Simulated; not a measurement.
## BeTe (zinc blende type) under epitaxial strain on (001)

In-plane vectors held, the normal and the atoms relaxed at PBE; strains carry about 0.1 % of mesh error. Materials are held in the type named, stable or not.

Values marked by level come from PBE (plane waves to 420 eV, PAW); r2SCAN (plane waves to 500 eV, PAW); PBE with spin-orbit coupling (plane waves to 420 eV, PAW); HSE06 (plane waves to 420 eV, PAW); HSE06 with spin-orbit coupling (plane waves to 420 eV, PAW). Geometries and values that name no level are of the first. Values not marked SOC have no spin–orbit coupling. HSE06 ran on meshes of its own (5×5×4, 4×4×3); its edges and gaps are taken over the mesh and over extra points off it, mostly where PBE has its edges.

```json
[
 {"in-plane lattice of": "Si", "strain a1 (%)": "-3.39", "strain a2 (%)": "-3.39", "strain along the normal (%)": "+2.49", "PBE gap (eV)": "1.67", "HSE06 gap (eV)": "2.33", "HSE06+SOC gap (eV)": "–"},
 {"in-plane lattice of": "BeTe -3 %", "strain a1 (%)": "-2.99", "strain a2 (%)": "-2.99", "strain along the normal (%)": "+2.20", "PBE gap (eV)": "1.71", "HSE06 gap (eV)": "2.37", "HSE06+SOC gap (eV)": "2.06"},
 {"in-plane lattice of": "BeTe -1 %", "strain a1 (%)": "-0.99", "strain a2 (%)": "-0.99", "strain along the normal (%)": "?", "PBE gap (eV)": "1.93", "HSE06 gap (eV)": "2.60", "HSE06+SOC gap (eV)": "2.29"},
 {"in-plane lattice of": "ZnSe -2 %", "strain a1 (%)": "-0.80", "strain a2 (%)": "-0.80", "strain along the normal (%)": "+0.59", "PBE gap (eV)": "1.95", "HSE06 gap (eV)": "2.62", "HSE06+SOC gap (eV)": "2.31"},
 {"in-plane lattice of": "BeTe +1 %", "strain a1 (%)": "+1.01", "strain a2 (%)": "+1.01", "strain along the normal (%)": "-0.80", "PBE gap (eV)": "1.92", "HSE06 gap (eV)": "2.59", "HSE06+SOC gap (eV)": "2.31"},
 {"in-plane lattice of": "ZnSe", "strain a1 (%)": "+1.22", "strain a2 (%)": "+1.22", "strain along the normal (%)": "-0.94", "PBE gap (eV)": "1.90", "HSE06 gap (eV)": "2.57", "HSE06+SOC gap (eV)": "–"},
 {"in-plane lattice of": "GaAs", "strain a1 (%)": "+1.48", "strain a2 (%)": "+1.48", "strain along the normal (%)": "-1.14", "PBE gap (eV)": "1.87", "HSE06 gap (eV)": "2.54", "HSE06+SOC gap (eV)": "–"},
 {"in-plane lattice of": "Ge", "strain a1 (%)": "+1.82", "strain a2 (%)": "+1.82", "strain along the normal (%)": "-1.37", "PBE gap (eV)": "1.84", "HSE06 gap (eV)": "2.51", "HSE06+SOC gap (eV)": "–"},
 {"in-plane lattice of": "BeTe +3 %", "strain a1 (%)": "+3.01", "strain a2 (%)": "+3.01", "strain along the normal (%)": "-2.33", "PBE gap (eV)": "1.74", "HSE06 gap (eV)": "2.40", "HSE06+SOC gap (eV)": "2.16"},
 {"in-plane lattice of": "ZnSe +2 %", "strain a1 (%)": "+3.25", "strain a2 (%)": "+3.25", "strain along the normal (%)": "?", "PBE gap (eV)": "1.72", "HSE06 gap (eV)": "2.38", "HSE06+SOC gap (eV)": "2.14"},
 {"in-plane lattice of": "CdS", "strain a1 (%)": "+4.63", "strain a2 (%)": "+4.63", "strain along the normal (%)": "-3.65", "PBE gap (eV)": "1.61", "HSE06 gap (eV)": "2.26", "HSE06+SOC gap (eV)": "–"},
 {"in-plane lattice of": "MgSe", "strain a1 (%)": "+5.85", "strain a2 (%)": "+5.85", "strain along the normal (%)": "-4.68", "PBE gap (eV)": "1.52", "HSE06 gap (eV)": "2.17", "HSE06+SOC gap (eV)": "–"}
]
```

Task: Some entries are withheld; supply them.

Result: 
- ZnSe +2 %, strain along the normal (%): -2.50
- BeTe -1 %, strain along the normal (%): +0.76
